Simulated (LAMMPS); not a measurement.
Symmetric tilt boundaries about [1-10] in Ag (fcc) at 0 K, each the lowest of many starting structures.

Model: classical force field (static), pair style meam, file library.meam (library.meam-Ag); code LAMMPS.

| rotation (°) | energy | Σ | excess volume | plane |
|---|---|---|---|---|
| 38.9 | 0.394 J/m² | 9 | 0.26 Å | (114) |
| 70.5 | 0.325 J/m² | 3 | 0.18 Å | (112) |
| 109 | 0.010 J/m² | 3 | 0.00 Å | (111) |
| 130 | 0.501 J/m² | 11 | 0.20 Å | (332) |

Caution: the potential MEAM library.meam-Ag is a first-neighbour MEAM set with a 4 Å cutoff, used here without a parameter file and away from the static properties it was fitted to.

Caution: for some boundaries under three starts reached the lowest energy, so a lower structure may have been missed.
